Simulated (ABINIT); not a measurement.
ABINIT 10.0.3, DFT, PBE, plane waves, JTH v2.0 PBE PAW: wurtzite ZnO (Zn4O4), 8 atoms. Basis and mesh were picked for this test and aren't claimed converged.

```text
pseudos "Zn.GGA_PBE-JTH.xml, O.GGA_PBE-JTH.xml"
acell 3*1.0 Angstrom
rprim
   6.5000000000    0.0000000000    0.0000000000
  -1.6250000000    2.8145830000    0.0000000000
   0.0000000000    0.0000000000    5.2070000000
natom 8
ntypat 2
znucl 30 8
typat
1 1 1 1 2 2 2 2
xred
   0.0000000000    0.0000000000    0.0000000000
   0.1666670000    0.6666670000    0.5000000000
   0.5000000000    0.0000000000    0.0000000000
   0.6666670000    0.6666670000    0.5000000000
   0.1666670000    0.6666670000    0.1201420000
   0.0000000000    0.0000000000    0.6201420000
   0.6666670000    0.6666670000    0.1201420000
   0.5000000000    0.0000000000    0.6201420000
ecut 22.0
pawecutdg 44.0
pawovlp -1
nband 40
ngkpt 6 6 6
nshiftk 1
shiftk 0 0 0
nstep 100
tolvrs 1e-09
chkprim 0
chksymtnons 0
chksymbreak 0
occopt 7
tsmear 0.002
diemac 12
prtwf 0
prtden 0
prteig 0
prtebands 0
timopt -2
paral_kgb 1
np_spkpt 16
npband 1
npfft 1
bandpp 40
wfoptalg 114
```

```bash
OMP_NUM_THREADS=2 mpirun -np 16 abinit run.abi
```

The program reports k-points after symmetry: 64, bands: 40, symmetry operations: 8.

Machine: one whole node, AMD EPYC (Zen 5), 96 cores on 1 socket, no SMT, 12 L3 cache groups; 94 cores' worth of CPU time may be used.

On 16 ranks × 2 threads this takes 18 s. Wall times, medians of two to five repeats, each run alone on the node (launch to exit). Processes are pinned to neighbouring cores unless said otherwise. The times hold for this build (conda-forge: MPICH, OpenBLAS, FFTW3, no OpenMP, no ScaLAPACK). Scratch files lie in a memory file system.

**Question.** What should be changed to get the same answer (within 1.0 meV/atom in energy, 10 meV/Å in forces (largest component), 0.050 GPa in pressure) sooner? Keep to 32 cores.

**Answer.** This is not unique; one that fits is going from 16 ranks × 2 threads, np_spkpt = 16 to 32 ranks, np_spkpt = 32, the fastest among the values tried that keep the result.

```diff
-np_spkpt 16
+np_spkpt 32
-OMP_NUM_THREADS=2 mpirun -np 16 abinit run.abi
+OMP_NUM_THREADS=1 mpirun -np 32 abinit run.abi
```

Time: 18 s to 13 s (1.4× as fast). The largest move is in solving the bands at each k-point (vtowfk): 14 s to 9.3 s. What the program resolved moves too: np_spkpt from 16 to 32. These two results differ by: energy equal as printed, forces (largest component) under 0.001 meV/Å, pressure equal as printed. Others tried: 8 ranks × 4 threads, np_spkpt = 8 (28 s); 4 ranks × 8 threads, np_spkpt = 4 (51 s). 1 further setting of this study gave no repeated timing (cut by our limit, run once, or disturbed). 2 planned settings were not run, for want of time.
